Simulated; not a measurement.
Start of a relaxation of GaSb/ZnTe (001) superlattice on ZnTe, mixed-anion interfaces in a 2x1 pattern:

```yaml
crystal:
  lattice:
    - [8.73984, 0.00000, 0.00000]
    - [0.00000, 4.36992, 0.00000]
    - [0.00000, 0.00000, 37.28400]
  atoms:
    - { symbol: Te, position: [0.25000, 0.00000, 0.00000] }
    - { symbol: Sb, position: [0.75000, 0.00000, 0.00000] }
    - { symbol: Ga, position: [0.25000, 0.50000, 0.04189] }
    - { symbol: Ga, position: [0.75000, 0.50000, 0.04189] }
    - { symbol: Sb, position: [0.00000, 0.50000, 0.08379] }
    - { symbol: Sb, position: [0.50000, 0.50000, 0.08379] }
    - { symbol: Ga, position: [0.00000, 0.00000, 0.12568] }
    - { symbol: Ga, position: [0.50000, 0.00000, 0.12568] }
    - { symbol: Sb, position: [0.25000, 0.00000, 0.16758] }
    - { symbol: Sb, position: [0.75000, 0.00000, 0.16758] }
    - { symbol: Ga, position: [0.25000, 0.50000, 0.20947] }
    - { symbol: Ga, position: [0.75000, 0.50000, 0.20947] }
    - { symbol: Sb, position: [0.00000, 0.50000, 0.25137] }
    - { symbol: Sb, position: [0.50000, 0.50000, 0.25137] }
    - { symbol: Ga, position: [0.00000, 0.00000, 0.29326] }
    - { symbol: Ga, position: [0.50000, 0.00000, 0.29326] }
    - { symbol: Sb, position: [0.25000, 0.00000, 0.33516] }
    - { symbol: Sb, position: [0.75000, 0.00000, 0.33516] }
    - { symbol: Ga, position: [0.25000, 0.50000, 0.37705] }
    - { symbol: Ga, position: [0.75000, 0.50000, 0.37705] }
    - { symbol: Sb, position: [0.00000, 0.50000, 0.41895] }
    - { symbol: Sb, position: [0.50000, 0.50000, 0.41895] }
    - { symbol: Ga, position: [0.00000, 0.00000, 0.46084] }
    - { symbol: Ga, position: [0.50000, 0.00000, 0.46084] }
    - { symbol: Te, position: [0.25000, 0.00000, 0.50274] }
    - { symbol: Sb, position: [0.75000, 0.00000, 0.50274] }
    - { symbol: Zn, position: [0.25000, 0.50000, 0.54417] }
    - { symbol: Zn, position: [0.75000, 0.50000, 0.54417] }
    - { symbol: Te, position: [0.00000, 0.50000, 0.58561] }
    - { symbol: Te, position: [0.50000, 0.50000, 0.58561] }
    - { symbol: Zn, position: [0.00000, 0.00000, 0.62705] }
    - { symbol: Zn, position: [0.50000, 0.00000, 0.62705] }
    - { symbol: Te, position: [0.25000, 0.00000, 0.66849] }
    - { symbol: Te, position: [0.75000, 0.00000, 0.66849] }
    - { symbol: Zn, position: [0.25000, 0.50000, 0.70993] }
    - { symbol: Zn, position: [0.75000, 0.50000, 0.70993] }
    - { symbol: Te, position: [0.00000, 0.50000, 0.75137] }
    - { symbol: Te, position: [0.50000, 0.50000, 0.75137] }
    - { symbol: Zn, position: [0.00000, 0.00000, 0.79281] }
    - { symbol: Zn, position: [0.50000, 0.00000, 0.79281] }
    - { symbol: Te, position: [0.25000, 0.00000, 0.83425] }
    - { symbol: Te, position: [0.75000, 0.00000, 0.83425] }
    - { symbol: Zn, position: [0.25000, 0.50000, 0.87568] }
    - { symbol: Zn, position: [0.75000, 0.50000, 0.87568] }
    - { symbol: Te, position: [0.00000, 0.50000, 0.91712] }
    - { symbol: Te, position: [0.50000, 0.50000, 0.91712] }
    - { symbol: Zn, position: [0.00000, 0.00000, 0.95856] }
    - { symbol: Zn, position: [0.50000, 0.00000, 0.95856] }
```

The numbers are results of PBE (plane waves to 420 eV, PAW), not measurements. Spin–orbit coupling is left out. Its k-point mesh 4×7×1, Fermi–Dirac width 0.01 eV.

Held fixed: cell quantities a, b, angles; free forces relaxed under 0.025 eV/Å.

Problem. What does it relax into, and how much energy is released?

Solution. The energy falls by 0.209 eV, and the end has space group Pmm2, which the start had and the run cannot lower.

```yaml
crystal:
  lattice:
    - [8.73984, 0.00000, 0.00000]
    - [0.00000, 4.36992, 0.00000]
    - [0.00000, 0.00000, 37.29643]
  atoms:
    - { symbol: Te, position: [0.25000, 0.00000, 0.99999] }
    - { symbol: Sb, position: [0.75000, 0.00000, 0.99989] }
    - { symbol: Ga, position: [0.25000, 0.50000, 0.04479] }
    - { symbol: Ga, position: [0.75000, 0.50000, 0.04010] }
    - { symbol: Sb, position: [0.99466, 0.50000, 0.08409] }
    - { symbol: Sb, position: [0.50534, 0.50000, 0.08409] }
    - { symbol: Ga, position: [0.00233, 0.00000, 0.12584] }
    - { symbol: Ga, position: [0.49767, 0.00000, 0.12584] }
    - { symbol: Sb, position: [0.25000, 0.00000, 0.16820] }
    - { symbol: Sb, position: [0.75000, 0.00000, 0.16720] }
    - { symbol: Ga, position: [0.25000, 0.50000, 0.20995] }
    - { symbol: Ga, position: [0.75000, 0.50000, 0.20905] }
    - { symbol: Sb, position: [0.99874, 0.50000, 0.25133] }
    - { symbol: Sb, position: [0.50126, 0.50000, 0.25133] }
    - { symbol: Ga, position: [0.99860, 0.00000, 0.29314] }
    - { symbol: Ga, position: [0.50140, 0.00000, 0.29314] }
    - { symbol: Sb, position: [0.25000, 0.00000, 0.33447] }
    - { symbol: Sb, position: [0.75000, 0.00000, 0.33546] }
    - { symbol: Ga, position: [0.25000, 0.50000, 0.37611] }
    - { symbol: Ga, position: [0.75000, 0.50000, 0.37746] }
    - { symbol: Sb, position: [0.00281, 0.50000, 0.41860] }
    - { symbol: Sb, position: [0.49719, 0.50000, 0.41860] }
    - { symbol: Ga, position: [0.98764, 0.00000, 0.46020] }
    - { symbol: Ga, position: [0.51236, 0.00000, 0.46020] }
    - { symbol: Te, position: [0.25000, 0.00000, 0.50175] }
    - { symbol: Sb, position: [0.75000, 0.00000, 0.50455] }
    - { symbol: Zn, position: [0.25000, 0.50000, 0.54509] }
    - { symbol: Zn, position: [0.75000, 0.50000, 0.54294] }
    - { symbol: Te, position: [0.99947, 0.50000, 0.58558] }
    - { symbol: Te, position: [0.50053, 0.50000, 0.58558] }
    - { symbol: Zn, position: [0.00203, 0.00000, 0.62716] }
    - { symbol: Zn, position: [0.49797, 0.00000, 0.62716] }
    - { symbol: Te, position: [0.25000, 0.00000, 0.66897] }
    - { symbol: Te, position: [0.75000, 0.00000, 0.66803] }
    - { symbol: Zn, position: [0.25000, 0.50000, 0.71038] }
    - { symbol: Zn, position: [0.75000, 0.50000, 0.70962] }
    - { symbol: Te, position: [0.99887, 0.50000, 0.75135] }
    - { symbol: Te, position: [0.50113, 0.50000, 0.75135] }
    - { symbol: Zn, position: [0.99876, 0.00000, 0.79283] }
    - { symbol: Zn, position: [0.50124, 0.00000, 0.79283] }
    - { symbol: Te, position: [0.25000, 0.00000, 0.83367] }
    - { symbol: Te, position: [0.75000, 0.00000, 0.83471] }
    - { symbol: Zn, position: [0.25000, 0.50000, 0.87496] }
    - { symbol: Zn, position: [0.75000, 0.50000, 0.87635] }
    - { symbol: Te, position: [0.00313, 0.50000, 0.91710] }
    - { symbol: Te, position: [0.49687, 0.50000, 0.91710] }
    - { symbol: Zn, position: [0.99153, 0.00000, 0.95875] }
    - { symbol: Zn, position: [0.50847, 0.00000, 0.95875] }
```
